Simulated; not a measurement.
## O interstitial (metastable TiSi2 (Cmcm) host)

Level of theory: PBE, PAW (plane waves to 420 eV). Details: 144-site cell; 3×3×4 shifted k-points; start: void with 5Si nearest; no Hubbard U; finite-size errors of tenths of an eV; the relaxation kept the symmetry of the starting site; relaxed from one start, so a lower configuration may exist; flagged in the runs: a host that isn't quite at rest in this cell.

Neighbours after relaxation, in Å: of the O atom: Si 1.60, Si 2.38, Si 2.38, Si 2.42, Si 2.42.

Formation energies E_f are those of the neutral cell. Chemical conditions: Si-rich (Δμ(O) = -4.17 eV, bounded by alpha cristobalite; only phases computed here count, gases as isolated molecules at 0 K); Ti-richest allowed (Δμ(O) = -4.10 eV, bounded by TiSi (Pnma), alpha cristobalite; only phases computed here count, gases as isolated molecules at 0 K). Reference phases: O: O2 molecule in a box.

The name describes the start; the neighbours show where the atoms ended.

| charge | moment (μB) | largest move off a lattice site (Å) | E_f, Si-rich (eV) | E_f, Ti-richest allowed (eV) |
|---|---|---|---|---|
| 0 | not spin-polarised | 0.52 | 5.65 | 5.58 |

Flagged in the runs: a host that isn't quite at rest in this cell.
